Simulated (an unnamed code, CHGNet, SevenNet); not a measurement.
# Equilibrium volume per atom of CdI2 (P3m1, No. 156, 9 atoms in the cell; start mp-570437; a measured phase of this formula has another space group) at several levels of theory

No measured value is used here.

```csv
level (code),value (Å³/atom)
CHGNet-r²SCAN,38.13
SevenNet-0,42.31
LDA (unnamed code),33.32
PBE (unnamed code),41.89
PBEsol (unnamed code),(withheld)
PBE-D3(BJ) (unnamed code),(withheld)
PBE-D4 (unnamed code),35.35
```

**Question.** Some entries are withheld; supply them.

**Answer.** 
- PBEsol (unnamed code), value (Å³/atom): 35.85
- PBE-D3(BJ) (unnamed code), value (Å³/atom): 35.45

CHGNet-r²SCAN, SevenNet-0, LDA, PBE, PBEsol, PBE-D3(BJ), PBE-D4: the relaxation could not lower the start's symmetry, so the cell can be a saddle point above a distorted one. The unnamed code's density-functional and Hartree–Fock values are scalar-relativistic unless marked +SOC, with PAW data made under PBE.

Machine-learned potentials (CHGNet-r²SCAN, SevenNet-0) are trained on DFT data: a solid inside that data is no test of them.

A start named mp-… is a Materials Project structure, which need not be a measured phase.
